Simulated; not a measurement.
Surface energy of the (310) surface of diamond in its 1x1 cell, relaxed from an ideal cut (the real face may reconstruct), outermost plane spacing 0.56 Å in the ideal cut, from a spin-polarised start, worked from total energies, which count from the potentials' own zero.

The numbers are results of PBE (plane waves to 420 eV, PAW), not measurements.

Set-up: 42 atoms, 11.3 Å thick at the start; mesh 7x5x1; 0.025 eV smearing; dipole correction on; all atoms relaxed; held to the start's symmetry, so lower structures may exist; spin-polarised from one start with parallel moments (other orders not tried), ending with about 4.0 μB a cell; orders that need a larger cell were not tried, no spin-orbit, no U.

```
quantity                                             value
------------------------------------------  --------------
slab, C42                                   -10516.7434 eV
bulk cell, C2, on the slab's in-plane mesh    -501.6157 eV
area of one face                                 20.169 Å²
```

What surface energy follows, as the mean over the slab's two faces?

the slab holds N = 21 bulk cells, so E(slab) − N·E(bulk) = 17.187 eV. Divided by 2A = 40.34 Å² this is 426.1 meV/Å², and with 1 eV/Å² = 16.02 J/m², γ = 6.83 J/m².
